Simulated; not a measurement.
**zinc-blende BN: the defect Fe on the B site (Fe_B)**

Level of theory: PBE, PAW (plane waves to 420 eV). The supercell holds 64 host sites (2×2×2 repeats of the unit cell), with a 2×2×2 shifted k-point sampling for the final energies. Site at the start: the B site. Finite-size correction: monopole term and site-potential alignment. Dielectric constants: PBE linear response of the host. Host gap at this level: 4.46 eV. Finite-size and sampling errors can reach tenths of an eV here. The semilocal functional narrows the gap, so deep levels can fall outside it. Spin–orbit coupling is left out, and no Hubbard U is applied to the open shells. Each state is the lowest found from its start.

Formation energies E_f are given with the Fermi level at the valence-band maximum. Chemical conditions: B-rich (Δμ(B) = 0.00 eV, Δμ(Fe) = -0.76 eV, bounded by FeB (Cmcm); only phases computed here count, gases as isolated molecules at 0 K); N-rich (Δμ(B) = -2.35 eV, Δμ(Fe) = -0.085 eV, bounded by Fe3N (P6_322); only phases computed here count, gases as isolated molecules at 0 K). Reference phases: B: alpha boron, Fe: bcc Fe, ferromagnetic.

```tsv
charge	moment (μB)	largest move off a lattice site (Å)	image correction with alignment (eV)	E_f, B-rich (eV)	E_f, N-rich (eV)	above the lowest spin state tried (eV)
+1	0.0	0.17	0.75	6.09	3.07	0.00
+1	not spin-polarised	0.17	0.75	6.09	3.07	0.00
0	1.0	0.24	0.00	7.94	4.92	0.00
0	1.0	0.24	0.00	7.94	4.92	0.00
−1†	4.0	0.26	-0.10	–	–	0.00
−1†	not spin-polarised	0.23	-0.07	–	–	0.78
```

† Not settled in this cell, so no level is given: charge −1: a large or scattered potential alignment. Only a start at 4 μB and one without spin polarisation were tried for this charge, so a state with 2 μB may lie lower.

Starting moments that weren't kept: charge +1 began with 4 μB and ended with 0.0; charge 0 began with 5 μB and ended with 1.0.

Transition levels above the valence-band maximum: ε(+1/0) = 1.85 eV. With a charge missing or unsettled, these needn't be thermodynamic levels.

Flagged in the runs: a doubtful potential alignment.
